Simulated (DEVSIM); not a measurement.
Structure: TiN/ZrO2/n-GaAs capacitor, at 300 K.

Layer 1 from the left is ZrO2, thickness (nm) 14.0. Layer 2 from the left is GaAs, thickness (nm) 15000, Nd (cm⁻³) 1.9e15.

Metal gate on the left, work function 4.7 eV. Fixed charge at the semiconductor interface 0 cm⁻² (in units of +e); no interface traps.

The device is made up for the run: typed textbook-type constants, with dimensions and the other settings drawn at random. Values at 300 K.

ZrO2: gap (eV) 5.7, affinity (eV) 2.6, permittivity 25. GaAs: gap (eV) 1.424, affinity (eV) 4.07, permittivity 12.9, Nc (cm⁻³) 4.7e17, Nv (cm⁻³) 9e18.

DEVSIM, 1D Poisson equation in equilibrium, Boltzmann statistics, complete ionisation; no quantum confinement or tunnelling. Metal contacts follow the ideal Schottky-Mott rule: no Fermi-level pinning, no interface dipoles.

Question: What does the simulation give for the threshold voltage (band bending 2φF), the minimum of the low-frequency capacitance?

Answer: threshold voltage (band bending 2φF) -0.59 V; minimum of the low-frequency capacitance 0.0138 μF/cm².
